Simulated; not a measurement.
Output of an unnamed-code run (abridged):

```
WARN dft: RAYON_NUM_THREADS=1 ignored (pool sized by the plan → 1); use --threads N
basis.fft_grid_basis auto: the FFT boxes are laid along the combinations [[1, 0, -1], [0, 1, -1], [0, 0, 1]] of the cell's own vectors, 2.941, 2.941 and 5.094 …
Pseudopotentials: kind: paw
Pseudopotential: Ni, paw, valence charge 18
Pseudopotential: O, paw, valence charge 6
Crystal: 4 atoms, lattice volume = 35.972 Å³
Basis set: ecut = 420 eV, 683 PW (Γ), FFT grids on a1−a3, a2−a3, a3, exchange–correlation on 40×40×72 points (8 copies of the dense FFT grid, shifted against one another)
Bands: 32, of which v1, the nominal top of the filled ones, is band 24 counted from 1 (23 counted from 0)
Symmetry: 12 space group operations
Space group: R-3m (ITA 166), of the structure as read, at distance tolerance 3.3e-5 Å
Magnetic group: BNS 166.102 (UNI 1332), of the structure as read, at distance tolerance 3.3e-5 Å
k-points: 116 of 1000
PAW frozen core: Ni, regenerated for the run's functional, and the local potential with it
PAW frozen core: O, regenerated for the run's functional, and the local potential with it
Initial density: superposition of atomic densities (chi_scale 0.1, normalization cell, long waves kept (reshape's long-wave potential 0.00 eV rms))
Starting moments: Σ|m| = 4 μB on 2 of 4 sites
Starting magnetic order: antiferromagnet; a translation exchanges its spin sublattices: spin-degenerate at every k-point
Initial wavefunctions: pseudopotential atomic-orbital guess
Eigensolver: davidson
Functional: x = pbesol(κ = 0.804, μ = 0.12345679012345678), c = pbesol(β = 0.046)
spin-down is spin-up translated by (0.5, 0.5, 0.5) …
SCF iter   1: F=—  HF=-12727.131320 eV  |F-HF|=—  |Δ(HF+E_count)|=         —  Δρ=1.58e-1 (↑1.58e-1 ↓1.58e-1)  dr2=1.49e1  dr2_m=3.34e0  M=0.000 μB ∫|m|=2.067 μB  β_m=0.30  ethr=3.10e-3  ⟨swp⟩=5.1  Hψ=13619  notcnv=0
Mixer restart at iter 1: flushing history
all-band conjugate gradients solve this SCF's bands
preconditioner: auto → Kerker (q_TF=auto, 2.863 Å⁻¹)
spin=Collinear: Kerker preconditioning applied to the charge; magnetization (m = ρ↑ − ρ↓) channel mixes plain (no charge-response kernel on spin).
SCF iter   2: F=—  HF=-12728.114855 eV  |F-HF|=—  |Δ(HF+E_count)|=   9.84e-1  Δρ=6.22e-2 (↑6.22e-2 ↓6.22e-2)  dr2=1.59e0  dr2_m=6.24e-1  M=0.000 μB ∫|m|=2.674 μB  β_m=0.37  ethr=3.10e-3  ⟨swp⟩=3.0  Hψ=8132  notcnv=0  defer=396
preconditioner: auto → none
SCF iter   3: F=—  HF=-12728.793814 eV  |F-HF|=—  |Δ(HF+E_count)|=   6.79e-1  Δρ=3.20e-2 (↑3.20e-2 ↓3.20e-2)  dr2=4.53e-1  dr2_m=1.60e-1  M=0.000 μB ∫|m|=2.750 μB  β_m=0.54  ethr=3.10e-3  ⟨swp⟩=2.0  Hψ=5164  notcnv=0  defer=409
SCF iter   4: F=—  HF=-12729.060118 eV  |F-HF|=—  |Δ(HF+E_count)|=   2.66e-1  Δρ=1.06e-2 (↑1.06e-2 ↓1.06e-2)  dr2=5.49e-2  dr2_m=1.38e-2  M=0.000 μB ∫|m|=2.898 μB  β_m=0.65  ethr=9.44e-4  ⟨swp⟩=2.7  Hψ=5521  notcnv=0  defer=409
SCF iter   5: F=—  HF=-12729.061069 eV  |F-HF|=—  |Δ(HF+E_count)|=   9.50e-4  Δρ=3.81e-3 (↑3.81e-3 ↓3.81e-3)  dr2=5.60e-3  dr2_m=2.06e-3  M=0.000 μB ∫|m|=2.892 μB  β_m=0.78  ethr=1.14e-4  ⟨swp⟩=3.3  Hψ=6726  notcnv=0  defer=410
SCF iter   6: F=—  HF=-12729.060439 eV  |F-HF|=—  |Δ(HF+E_count)|=   6.30e-4  Δρ=1.81e-3 (↑1.81e-3 ↓1.81e-3)  dr2=2.28e-3  dr2_m=2.56e-4  M=0.000 μB ∫|m|=2.897 μB  β_m=0.64  ethr=1.17e-5  ⟨swp⟩=3.1  Hψ=6927  notcnv=0  defer=410
SCF iter   7: F=—  HF=-12729.059598 eV  |F-HF|=—  |Δ(HF+E_count)|=   8.40e-4  Δρ=3.86e-4 (↑3.86e-4 ↓3.86e-4)  dr2=4.24e-5  dr2_m=3.56e-5  M=0.000 μB ∫|m|=2.895 μB  β_m=0.72  ethr=4.74e-6  ⟨swp⟩=2.0  Hψ=6029  notcnv=0  defer=410
SCF iter   8: F=—  HF=-12729.059605 eV  |F-HF|=—  |Δ(HF+E_count)|=   6.33e-6  Δρ=8.54e-5 (↑8.54e-5 ↓8.54e-5)  dr2=1.88e-6  dr2_m=1.81e-6  M=0.000 μB ∫|m|=2.893 μB  β_m=0.86  ethr=8.84e-8  ⟨swp⟩=2.0  Hψ=5085  notcnv=0  defer=410
SCF iter   9: F=—  HF=-12729.059607 eV  |F-HF|=—  |Δ(HF+E_count)|=   1.79e-6  Δρ=1.98e-5 (↑1.98e-5 ↓1.98e-5)  dr2=3.45e-7  dr2_m=2.25e-8  M=0.000 μB ∫|m|=2.894 μB  β_m=0.73  ethr=3.92e-9  ⟨swp⟩=2.0  Hψ=5852  notcnv=0  defer=410
SCF iter  10: F=—  HF=-12729.059606 eV  |F-HF|=—  |Δ(HF+E_count)|=   2.96e-8  Δρ=4.03e-6 (↑4.03e-6 ↓4.03e-6)  dr2=1.82e-9  dr2_m=4.80e-9  M=0.000 μB ∫|m|=2.893 μB  β_m=0.87  ethr=7.19e-10  ⟨swp⟩=2.2  Hψ=4860  notcnv=0  defer=410
SCF iter  11: F=-12729.059606 eV  HF=-12729.059606 eV  |F-HF|=1.13e-10  |Δ(HF+E_count)|=  8.37e-11  Δρ=6.95e-7 (↑6.95e-7 ↓6.95e-7)  dr2=1.64e-10  dr2_m=1.11e-10  M=0.000 μB ∫|m|=2.893 μB  ethr=3.79e-12  ⟨swp⟩=7.1  Hψ=15493  notcnv=0
SCF 1 converged in 11 iterations: F = -12729.059606 eV  dr2 = 1.64e-10
SCF converged after 11 iterations
Magnetization: 0.0000 μB (24.0000 up, 24.0000 down)
Absolute magnetization: 2.8928 μB (∫|ρ↑−ρ↓|, with the PAW one-centre terms)
Spin contamination: 1.4209 ħ² per cell (⟨S²⟩ above its minimum at these occupations)
Per-site moments (μB) at R_I (Å): [(1.3065060902970023, 0.8578143749999999), (-1.306506090297002, 0.8578143749999997), (2.0311999029950917e-16, 0.8578143749999999), (-1.9476935825681708e-16, 0.8578143749999997)]
Free energy (F): -12729.059606 eV
Harris-Foulkes:  -12729.059606 eV  (|F-HF|=1.13e-10)
Internal energy: -12729.059606 eV  (E = F + TS)
E sigma→0 (E₀):  -12729.059606 eV
Fermi energy:    14.454147 eV
--- Per-component energies (eV) ---
  E_band       = -645.030908
  E_kinetic    = 904.105317
  E_local      = -7952.453728  (includes V_loc(G=0)·N_el)
  E_nonlocal   = 1387.446026
  E_hartree    = 3273.365024
  E_xc         = -309.519281
  E_vxc        = -398.955932  (∫ρ·V_xc dr)
  E_paw        = -3502.993922  (= ΣΔE_a)
  E_vpaw       = -1131.908052  (= ΣTr[D̂ρ^β])
  E_aug_tail   = 0.006113  (compensation charges beyond the density's cutoff)
  E_ewald      = -6529.480309
  E_core_change = 0.465154  (= ΣΔE_core)
  E_smearing   = -0.000000  (= −TS)
  E_closure    = -0.000000  (closes the sum)
  Σ components = -12729.059606   (vs F -12729.059606, Δ=0.00e0)
--- Forces (eV/Å), atoms counted from 1 ---
  atom   1  Ni     0.00000000    -0.00000000     0.00000000
   [... zero for the other atoms too ...]
  max |Σ_I F_I| component: 1.89e-28 eV/Å
--- Stress (GPa, compression-positive) ---
       -5.944251      -0.329513      -0.329513
       -0.329513      -5.944251      -0.329513
       -0.329513      -0.329513      -5.944251
  P = ⅓ Tr σ = -5.9443 GPa (-59.443 kbar)
  The stress holds the Pulay correction. Without it, at fixed plane waves, as pw.x and ABINIT print it: P = -6.7149 GPa
--- Band table (eV; the first three rows and the last of 232) ---
  k-point 0 ↑: bands = ["-89.3547", "-87.6825", "-49.9089", "-49.8782", "-49.8782", "-48.2720", "-48.2512", "-48.2512", "-5.8121", "-4.3435", "6.2236", "8.9306", "8.9306", "11.5852", "11.5852", "11.5930", "12.1947", "12.1947", "12.2828", "12.4998", [...]
  k-point 1 ↑: bands = ["-89.3545", "-87.6823", "-49.9086", "-49.8806", "-49.8789", "-48.2717", "-48.2538", "-48.2519", "-5.7030", "-4.3266", "6.4033", "8.8655", "8.9596", "10.5597", "11.1473", "11.1636", "12.2327", "12.4858", "12.5133", "12.6201", [...]
  k-point 2 ↑: bands = ["-89.3540", "-87.6818", "-49.9077", "-49.8869", "-49.8804", "-48.2708", "-48.2608", "-48.2536", "-5.4033", "-4.2802", "6.8854", "8.6407", "9.0317", "9.1789", "10.4467", "10.5908", "12.1886", "12.6352", "12.7407", "12.9637", [...]
  k-point 115 ↓: bands = ["-89.3547", "-87.6825", "-49.9087", "-49.8782", "-49.8782", "-48.2723", "-48.2512", "-48.2512", "-5.1510", "-5.1430", "8.3428", "8.3839", "9.4810", "9.4810", "10.1445", "10.1445", "12.3264", "12.3264", "12.7072", "13.2920", [...]
```

The structure:

```xyz
4
Lattice="4.1591 2.0795 2.0795 2.0795 4.1591 2.0795 2.0795 2.0795 4.1591" Properties=species:S:1:pos:R:3 pbc="T T T"
Ni     0.0000     0.0000     0.0000
Ni     4.1591     4.1591     4.1591
O      2.0795     2.0795     2.0795
O      6.2386     6.2386     6.2386
```
Moments meant for the start (each program seeds them in its own way; μB, in the order of the atoms Ni Ni O O): 2.0 -2.0 0.0 0.0.

Write an input that gives this output.

Other spellings and defaults could give the same log, and not every line can be read from it. The input that was run (DFT, PBEsol, plane waves, default PAW files made with PBE):

Unnamed-code input:
```yaml
crystal:
  lattice:
    - [4.159100, 2.079550, 2.079550]
    - [2.079550, 4.159100, 2.079550]
    - [2.079550, 2.079550, 4.159100]
  atoms:
    - { symbol: Ni, position: [0.000000, 0.000000, 0.000000], spin: 2.0 }
    - { symbol: Ni, position: [0.500000, 0.500000, 0.500000], spin: -2.0 }
    - { symbol: O, position: [0.250000, 0.250000, 0.250000] }
    - { symbol: O, position: [0.750000, 0.750000, 0.750000] }
basis:
  ecutwfc: 420.0 eV
kpoints:
  mp_grid: { grid: [10, 10, 10] }
hamiltonian:
  xc: pbesol
  pseudopotentials: { kind: paw }
magnetization:
  spin_polarized: true
scf:
  occupations: { method: fermi_dirac, width: 0.01 eV }
output:
  forces: true
  eigenvalues: true
  stress: true
```

The starting cell has typed, rounded lattice constants, without a prior relaxation at this level. Its lattice was rescaled by up to half a per cent. The magnetic order is the one reached from the typed start; others were not searched systematically. With a pressure of about -6 GPa the cell is away from its equilibrium volume at this level. The unnamed code's pressure includes its estimate of the finite-basis (Pulay) stress. Without the estimate this run gives -6.71 GPa.

The unnamed code is an electronic-structure program.
